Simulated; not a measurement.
The reference is MgSe in the rock salt structure (space group Fm-3m, No. 225; a = 5.3913 Å). Axes: x, y, z lie along the cube axes.

Method: LDA, no spin-orbit coupling.

Strains are applied to the cell and any free atomic positions relax.

One change was made to it. Results:

| quantity | base | after |
|---|---|---|
| energy relative to the base (free energy F) | 0 meV/atom | +2.3 meV/atom |
| valence-band top at Γ (three highest levels, from the VBM) | 0.00, 0.00, 0.00 eV | 0.00, -0.15, -0.28 eV |
| band gap | 1.72 eV | 1.55 eV |
| smallest direct gap | 2.60 eV | 2.44 eV |

Problem. Which change produced these results?
(A) tensor shear ε_xy = +0.86 %
(B) tensor shear ε_xy = +0.29 %
(C) tensor shear ε_xy = +2.00 %
(D) tensor shear ε_xy = +0.57 %
(E) tensor shear ε_xy = +1.43 %

Solution. E, tensor shear ε_xy = +1.43 %. For comparison, the band gap in the other runs: tensor shear ε_xy = +2.00 % gives 1.47 eV; tensor shear ε_xy = +0.29 % gives 1.69 eV; tensor shear ε_xy = +0.86 % gives 1.62 eV; tensor shear ε_xy = +0.57 % gives 1.66 eV.

Whether these cells are dynamically stable was not tested.
